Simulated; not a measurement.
Structure of partly ordered Si27N36 on rock-salt TiN (001) (periodic cell): Atoms 1 to 64 are the crystal's; the lateral cell is the crystal's, and c was relaxed. No test for moments was run.

```xyz
127
Lattice="8.4938 0.0000 0.0000 0.0000 8.4938 0.0000 0.0000 0.0000 19.9353" Properties=species:S:1:pos:R:3 pbc="T T T"
N      2.0579     0.0306     0.5449
N      8.4214     2.1675     0.4334
N      2.0513     4.2119     0.4891
N      8.3894     6.4672     0.3840
N      6.2557     0.0360     0.4556
N      4.1746     2.1043     0.4160
N      6.2781     4.2345     0.4772
N      4.1549     6.3454     0.4380
N      2.0432     2.1355     2.5244
N      8.4030     0.0360     2.5079
N      2.0226     6.3846     2.5031
N      8.4001     4.2658     2.5102
N      6.2730     2.1365     2.5086
N      4.1536     0.0127     2.5168
N      6.2757     6.3893     2.5004
N      4.1567     4.2513     2.5491
N      2.0309     0.0341     4.7120
N      8.3982     2.1427     4.7066
N      2.0208     4.2681     4.6541
N      8.3908     6.3993     4.6426
N      6.2714     0.0166     4.6681
N      4.1405     2.1524     4.7605
N      6.2671     4.2689     4.7003
N      4.1495     6.4136     4.6851
N      2.0172     2.1507     6.8159
N      8.4194     0.0149     6.7419
N      2.0183     6.4132     6.6884
N      8.3931     4.2418     6.8918
N      6.2478     2.1432     6.7385
N      4.1417     0.0470     6.8647
N      6.2634     6.3697     6.9606
N      4.0882     4.3921     6.9431
Ti     8.4348     0.2076     0.3880
Ti     2.1452     2.1669     0.4497
Ti     8.3797     4.1613     0.5204
Ti     2.0641     6.2861     0.4398
Ti     4.1254     8.4008     0.2842
Ti     6.2157     2.1463     0.5284
Ti     4.1817     4.2670     0.5567
Ti     6.2431     6.3406     0.3340
Ti     8.4230     2.1155     2.5802
Ti     2.0435     0.0129     2.5554
Ti     8.3854     6.4423     2.5442
Ti     2.0330     4.2560     2.5952
Ti     4.1443     2.0848     2.5760
Ti     6.2675     8.4849     2.5563
Ti     4.1598     6.4257     2.5913
Ti     6.2777     4.2849     2.6172
Ti     8.4117     0.0369     4.6258
Ti     2.0443     2.1315     4.6526
Ti     8.4026     4.2529     4.6138
Ti     2.0083     6.4147     4.6034
Ti     4.1382     0.0622     4.6573
Ti     6.2489     2.1142     4.6214
Ti     4.1303     4.2563     4.6386
Ti     6.2844     6.4144     4.6323
Ti     8.4362     2.0334     6.7438
Ti     1.9893     0.0046     6.8798
Ti     8.4709     6.4805     6.6333
Ti     1.9921     4.3187     6.6298
Ti     4.0932     2.0506     6.8960
Ti     6.2989     0.1167     6.7374
Ti     4.0488     6.5467     6.6306
Ti     6.2548     4.1514     6.6385
Si     6.4469     6.5948     8.7152
Si     8.4664     6.7993    18.4893
Si     1.6427     2.5828    14.7356
Si     6.4385     2.6859    16.5575
Si     2.9607     6.5814    17.5562
Si     3.5048     4.0050    12.9598
Si     5.2838     0.0429    15.0295
Si     2.8468     5.2798    14.9360
Si     6.0421     5.3623    14.6034
Si     0.5771     1.4663    17.4674
Si     7.0078     1.3284     9.5216
Si     7.9389     1.1544    14.3957
Si     3.7984     4.3925     8.7113
Si     6.0779     0.1664    12.1384
Si     5.7873     5.7281    16.9993
Si     2.0867     6.6427    12.4261
Si     3.1844     8.1738    10.1105
Si     3.7070     1.0352    17.3625
Si     3.3862     3.5166    17.1822
Si     0.1812     4.1266     8.6859
Si     4.8046     5.8298    11.0358
Si     7.6509     6.7526    12.3977
Si     4.5327     2.4069    10.6159
Si     3.3086     0.8803    12.8285
Si     1.0863     6.3704     9.7222
Si     2.2994     8.2303    15.1317
Si     8.3990     4.0100    12.7194
N      3.3701     1.1400    11.1081
N      8.0374     5.8010     9.0311
N      1.0154     0.9697    15.5053
N      0.0713     2.7546    14.0049
N      6.3073     4.3753    15.9984
N      4.3076     2.7826     8.9886
N      3.7882     8.0266    18.1720
N      8.0453     2.5313     8.9602
N      6.5000     1.2932    15.3560
N      1.5519     6.1202    18.3793
N      4.3834     4.0360    11.4782
N      4.0712     5.1808    17.5212
N      2.2268     8.0974    13.4042
N      1.9042     4.7594     9.0755
N      6.8386     6.2222    18.2452
N      4.9923     5.6613     9.3099
N      7.8584     2.5989    17.4525
N      2.0583     5.1082    13.3141
N      4.8725     0.3279    13.3173
N      1.8340     7.8301     9.1345
N      2.3861     3.8019    15.7642
N      6.1390     6.9469    11.5116
N      4.3999     4.9921    14.0755
N      7.3876     5.3835    13.4551
N      3.3486     6.7610    11.2463
N      7.5631     8.4351    13.0978
N      6.6262     8.3206     8.8572
N      4.7930     2.4396    17.3091
N      5.7440     6.8627    15.5339
N      6.0816     1.5314    10.9828
N      0.1565     0.0137    18.2950
N      2.4144     6.6745    15.8344
N      3.7169     0.5661    15.6639
N      2.3093     2.0822    17.8720
N      0.6453     6.6061    11.4601
N      2.8575     2.4444    13.4463
```

Level of theory: PBE, scalar-relativistic without spin-orbit coupling (plane waves to 420 eV, PAW).

The film was packed at random, melted and quenched on the CHGNet potential while the crystal's atoms were held, annealed with the faces free, and all was then relaxed with DFT. N atoms were pushed apart under 1.9 Å during the dynamics, to hinder bonds among them. The hot cell started wider than the set density and was brought back towards it in steps. It is the lowest in DFT energy of 8 quenches. It is a model cell: composition and starting density were chosen by hand. No dispersion term was used.

Bonds are counted up to N-N 1.70 Å, N-Ti 2.64 Å, N-Si 2.18 Å, Ti-Ti 3.12 Å, Ti-Si 2.78 Å, Si-Si 2.60 Å. Two cations that share two anions don't count as bonded, nor two that share one unless they lie closer than Ti-Ti 3.04 Å, Ti-Si 2.71 Å, Si-Si 2.38 Å.

Q: Which bonds join crystal and film, and how many per nm² of interface (two interfaces a cell)?

A: Ti-N: 11 (7.6 per nm²), N-Si: 4 (2.8 per nm²).

Q: Give the coordination and bond lengths of the film's atoms.

A: 
The mean coordination of N comes out as 3.08 (1 with 2, 31 with 3, 4 with 4) and the mean coordination of Si by anions comes out as 3.85 (1 with 2, 2 with 3, 24 with 4). The mean N-Si bond is 1.782 Å (spread 0.066 Å) and the mean N-Ti bond is 2.266 Å (spread 0.176 Å). The bond angle at N is mean 115.7°, spread 17.7°. The bond angle at Si is mean 109.4°, spread 10.8°.
